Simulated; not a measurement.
Base system: K in the bcc (W type) structure (space group Im-3m, No. 229; a = 5.2881 Å; relaxed with 0.1 eV smearing). Axes: x, y, z lie along the cube axes.

Structures relaxed with PBE/PAW, no SOC.

Base:

Simulated powder pattern, Cu Kα1, λ = 1.54056 Å (kinematic, ideal powder, no thermal factors, no anomalous dispersion; the 10 strongest lines at most, above 2 %, up to 2θ = 90°):

```csv
2θ (°),I/Imax (%),hkl
23.78,100,(110)
33.87,19,(200)
41.81,39,(211)
48.66,12,(220)
54.86,16,(310)
60.61,3.7,(222)
66.05,17,(321)
76.34,7.9,(330)
81.30,4.4,(420)
86.19,3.9,(332)
```

After one change:

Simulated powder pattern, Cu Kα1, λ = 1.54056 Å (kinematic, ideal powder, no thermal factors, no anomalous dispersion; the 10 strongest lines at most, above 2 %, up to 2θ = 90°):

```
2θ (°)  I/Imax (%)
------  ----------
23.50           26
23.78          100
24.05           24
33.88           28
41.48           20
41.64          9.9
41.98          9.6
42.15           19
48.67           12
54.86           16
```

**Question.** What was done to the base?
A) tensor shear ε_xy = +0.29 %
B) tensor shear ε_xy = +1.14 %
C) tensor shear ε_xy = +0.57 %
D) tensor shear ε_xy = +1.71 %

**Answer.** B, tensor shear ε_xy = +1.14 %. Its volume per atom is 73.93 Å³ against 73.94 Å³, and its space group is Fmmm (No. 69).

The cells carry an imposed strain or load. Whether these cells are dynamically stable was not tested.
